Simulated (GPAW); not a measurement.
## Input and output of a self-consistent single point for ZrVCr (Imma, 6 atoms in the cell) (GPAW)

Level of theory: PBEsol, GPAW PAW datasets PBEsol (made by gpaw-setup) (plane waves; GPAW 25.7.0).

The input file:

```python
from ase import Atoms
from ase.units import GPa
from gpaw import GPAW, PW

atoms = Atoms(['Zr', 'Zr', 'V', 'V', 'Cr', 'Cr'],
              cell=[[-2.502524, 2.672253, 3.649800],
                    [2.502524, -2.672253, 3.649800],
                    [2.502524, 2.672253, -3.649800]],
              positions=[[2.502524, -1.336127, 2.755453],
                         [0.000000, 4.008380, 0.894347],
                         [0.000000, 0.000000, 3.649800],
                         [2.502524, 0.000000, 0.000000],
                         [1.251262, 1.336126, 1.824900],
                         [-1.251262, 1.336126, 1.824900]],
              pbc=True)

calc = GPAW(mode=PW(850),
            xc='PBEsol',
            kpts=(5, 5, 5),
            occupations={'name': 'methfessel-paxton', 'width': 0.1, 'order': 0},
            nbands=-12,
            convergence={'density': 1e-05},
            symmetry={'symmorphic': False, 'tolerance': 0.0005},
            maxiter=120,
            txt='-')

atoms.calc = calc

energy = atoms.get_potential_energy()
print('Energy (eV):', round(energy, 6))
forces = atoms.get_forces()
print('Forces (eV/Ang):')
print(forces.round(5))
stress = atoms.get_stress()
print('Stress (GPa, Voigt):', (stress / GPa).round(4))
```

Log, with long lists cut:

```
Input parameters:
  convergence: {density: 1e-05}
  kpts: [5 5 5]
  maxiter: 120
  mode: {ecut: 850.0,
         name: pw}
  nbands: -12
  occupations: {name: methfessel-paxton,
                order: 0,
                width: 0.1}
  symmetry: {symmorphic: False,
             tolerance: 0.0005}
  xc: PBEsol

species:
  Zr:
    name: Zirconium
    Z: 40.0
    valence: 12
    core: 28
    charge: 0.0
    file: Zr.PBEsol.gz

    # Using partial waves for Zr as LCAO basis

  V:
    name: Vanadium
    Z: 23.0
    valence: 13
    core: 10
    charge: 0.0
    file: V.PBEsol.gz

    # Using partial waves for V as LCAO basis

  Cr:
    name: Chromium
    Z: 24.0
    valence: 6
    core: 18
    charge: 0.0
    file: Cr.PBEsol.gz

    # Using partial waves for Cr as LCAO basis

Reference energy: -304367.427066  # eV

Spin-paired calculation

site-packages/gpaw/utilities/gpts.py:44: UserWarning: Initial realspace grid (36,35,36) inconsistent with symmetries.
site-packages/gpaw/utilities/gpts.py:71: UserWarning: Using symmetrized grid: (36,36,36).

  warnings.warn('Using symmetrized grid: ({},{},{}).\n'.format(*N_c))
Convergence criteria:
 Maximum [total energy] change in last 3 cyles: 0.0005 eV / valence electron
 Maximum integral of absolute [dens]ity change: 1e-05 electrons / valence electron
 Maximum integral of absolute [eigenst]ate change: 4e-08 eV^2 / valence electron
 Maximum number of scf [iter]ations: 120

Symmetries present (total): 8
Symmetries with fractional translations: 4
125 k-points: 5 x 5 x 5 Monkhorst-Pack grid
27 k-points in the irreducible part of the Brillouin zone
       k-points in crystal coordinates                weights
   0:     0.00000000    0.00000000    0.00000000          1/125
   1:     0.20000000   -0.20000000   -0.20000000          2/125
   2:     0.20000000   -0.20000000    0.00000000          4/125
   [... 7 lines left out ...]
          ...
  26:     0.40000000    0.40000000    0.40000000          8/125

Wave functions: Plane wave expansion
  Cutoff energy: 850.000 eV
  Number of coefficients (min, max): 5466, 5508
  Pulay-stress correction: 0.000000 eV/Ang^3 (de/decut=0.000000)

Occupation numbers: Methfessel-Paxton:
  width: 0.1000  # eV
  order: 0

Eigensolver

Densities:
  Coarse grid: 36*36*36 grid
  Fine grid: 72*72*72 grid
  Total Charge: 0.000000

Density mixing:
  Method: separate
  Backend: pulay
  Linear mixing parameter: 0.05
  old densities: 5
  Damping of long wavelength oscillations: 50

Hamiltonian:
  XC and Coulomb potentials evaluated on a 72*72*72 grid
  External potential:
    NoExternalPotential

XC parameters: PBEsol with 2 nearest neighbor stencil

Number of atoms: 6
Number of atomic orbitals: 70
Number of bands in calculation: 43
Number of valence electrons: 62
Bands to converge: occupied

Density initialized from atomic densities
  43 bands from LCAO basis set

Atomic positions and initial magnetic moments

Positions:
   0 Zr     2.502524   -1.336127    2.755453    ( 0.0000,  0.0000,  0.0000)
   1 Zr     0.000000    4.008380    0.894347    ( 0.0000,  0.0000,  0.0000)
   2 V      0.000000    0.000000    3.649800    ( 0.0000,  0.0000,  0.0000)
   3 V      2.502524    0.000000    0.000000    ( 0.0000,  0.0000,  0.0000)
   4 Cr     1.251262    1.336126    1.824900    ( 0.0000,  0.0000,  0.0000)
   5 Cr    -1.251262    1.336126    1.824900    ( 0.0000,  0.0000,  0.0000)

Unit cell:
           periodic     x           y           z      points  spacing
  1. axis:    yes   -2.502524    2.672253    3.649800    36     0.1198
  2. axis:    yes    2.502524   -2.672253    3.649800    36     0.1147
  3. axis:    yes    2.502524    2.672253   -3.649800    36     0.1015

  Lengths:   5.169584   5.169584   5.169584
  Angles:  122.094771 117.748467  90.176923

Effective grid spacing dv^(1/3) = 0.1279

     iter     time        total  log10-change:
                         energy   eigst   dens
iter:   1 --:--:--   -66.369148
iter:   2 --:--:--   -57.555334   +0.03  -1.00
iter:   3 --:--:--   -56.229161   -0.10  -1.17
iter:   4 --:--:--   -55.648343   -0.80  -1.24
iter:   5 --:--:--   -54.604005   -0.65  -1.30
iter:   6 --:--:--   -54.471124   -0.90  -1.54
iter:   7 --:--:--   -54.452150   -1.53  -1.85
iter:   8 --:--:--   -54.844262   -1.09  -1.88
iter:   9 --:--:--   -54.413726   -1.85  -1.64
iter:  10 --:--:--   -54.428141   -2.05  -2.26
iter:  11 --:--:--   -54.423108c  -2.98  -2.43
iter:  12 --:--:--   -54.417753c  -3.22  -2.51
iter:  13 --:--:--   -54.416534c  -2.88  -2.63
iter:  14 --:--:--   -54.415122c  -3.60  -2.90
iter:  15 --:--:--   -54.415169c  -3.99  -3.23
iter:  16 --:--:--   -54.415202c  -4.26  -3.27
   [... 8 lines left out ...]
iter:  25 --:--:--   -54.415228c  -6.17  -4.02
iter:  26 --:--:--   -54.415224c  -6.07  -3.95
iter:  27 --:--:--   -54.415218c  -6.26  -4.19
iter:  28 --:--:--   -54.415220c  -6.57  -4.38
iter:  29 --:--:--   -54.415220c  -7.10  -4.70
iter:  30 --:--:--   -54.415221c  -7.57c -4.82
iter:  31 --:--:--   -54.415221c  -7.70c -4.92
iter:  32 --:--:--   -54.415221c  -8.04c -5.02c

Converged after 32 iterations.

Dipole moment: (0.000006, 0.000003, -0.000008) |e|*Ang

Energy contributions relative to reference atoms: (reference = -304367.427066)

Kinetic:        -47.874535
Potential:      +29.572994
External:        +0.000000
XC:             -37.479328
Entropy (-ST):   -0.043401
Local:           +1.387349
SIC:             +0.000000
--------------------------
Free energy:    -54.436921
Extrapolated:   -54.415221

Showing only first 2 kpts
 Kpt  Band  Eigenvalues  Occupancy
  0    29      9.48889    0.00000
  0    30      9.80664    0.00000
  0    31     10.22966    0.00000
  0    32     10.27626    0.00000

  1    29      9.02254    1.94016
  1    30      9.03273    1.91776
  1    31      9.33531    0.01104
  1    32     10.12395    0.00000

Fermi level: 9.15562

No gap
No difference between direct/indirect transitions
Energy (eV): -54.415221

Forces in eV/Ang:
  0 Zr    0.00000   -0.00000    0.01266
  1 Zr    0.00000   -0.00000   -0.01266
  2 V     0.00000    0.00000    0.00000
  3 V     0.00000    0.00000    0.00000
  4 Cr   -0.00000    0.00000   -0.00000
  5 Cr    0.00000    0.00000   -0.00000

Stress tensor:
     0.056885     0.000000     0.000000
     0.000000     0.063094    -0.000000
     0.000000    -0.000000     0.060376
Stress (GPa, Voigt): [ 9.1139 10.1088  9.6733 -0.      0.      0.    ]
```

The run converged in 32 iterations. GPAW prints stress with tension positive.

The starting cell comes from a database of computed structures (which also holds hypothetical and non-ambient phases and stackings), without a prior relaxation at this level. Its lattice was rescaled by a random factor within 2.5 % of one. Spin polarisation is off. With a pressure of about -10 GPa the cell is away from its equilibrium volume at this level.

Cost on one core of a shared machine: roughly 4 min.
